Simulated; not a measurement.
**What biaxial strain −2.40 %, plane normal [001], relaxed out of plane does to KMgF3**

The reference is KMgF₃ in the cubic perovskite structure (space group Pm-3m, No. 221; a = 4.054 Å). Axes: x, y, z lie along the cube axes.

The change: biaxial strain −2.40 %, plane normal [001], relaxed out of plane (Cartesian); in-plane vectors clamped, the third vector and the atoms free.

All numbers come from PBE (plane waves to 420 eV, PAW, no SOC). Settings: 8×8×8 k-points, 0.05 eV Fermi–Dirac smearing.

Volume per atom: 12.91 Å³ (base 13.33 Å³)
Space group: P4/mmm (No. 123) (base Pm-3m (No. 221))
Shortest interatomic distance: 1.978 Å (base 2.027 Å)
Energy relative to the base (free energy F): +7.1 meV/atom
Pressure (mean of the normal stresses, compression positive): 2.47 GPa (base 0.01 GPa)
Band gap: 7.17 eV (base 6.96 eV)
Gap character: indirect, A → Γ
Smallest direct gap: 7.50 eV (base 7.28 eV)
Out-of-plane strain: +1.67 %
Ratio −ε⊥/ε∥: 0.69

Cost of the whole job for the changed cell (relaxation, final SCF and bands): roughly 60 core-seconds.

Stability against distortions was not tested. Labels are those of the standard path for the cell's own space group.

The program is a quantum-chemistry and plane-wave code.
